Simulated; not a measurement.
The starting structures come from a database of crystals and need not be the phases stable at ambient conditions.

 Where the default PAW files enter, the runs use the earlier of the program's two default sets.

By PBEsol, the system below comes out a metal.

Data:

```xyz
1
Lattice="3.1611 0.0000 0.0000 -1.5806 2.7376 0.0000 1.5806 0.9125 2.5811" Properties=species:S:1:pos:R:3 pbc="T T T"
Hf     0.0000     0.0000     0.0000
```

Space group of this cell: Fm-3m, fcc (Cu type). The cell is taken as given; by PBEsol its mean pressure is -3.6 GPa.

The numbers are results of PBEsol (plane waves, PAW), not measurements.

The current runs along the normal of the first two printed vectors; no spin-orbit coupling. Scaled by the factor s: all lengths (ions clamped). Meshes 26×26×26 and 36×36 across the current in all rows.

| s | mean pressure (GPa) | ballistic conductance per area (both spins) (× 10¹⁵ S/m²) |
|---|---|---|
| 0.98 | 2.9 | 1.34 |
| 1.00 | -3.6 | 1.26 |
| 1.02 | -8.7 | ? |

Problem. Take the slope of the ballistic conductance per area (both spins) against ln s from the two given rows, extrapolate to s = 1.02, and say what the run there gives.

Solution. Slope = (1.34 − 1.26) / ln 0.98 = -3.96 × 10¹⁵ S/m². The line gives 1.26 + (-3.96) × ln 1.02 = 1.18 × 10¹⁵ S/m². The run gives 1.16 × 10¹⁵ S/m², slightly under the line. The difference is comparable to the rounding of the printed values, so they don't fix its size well.
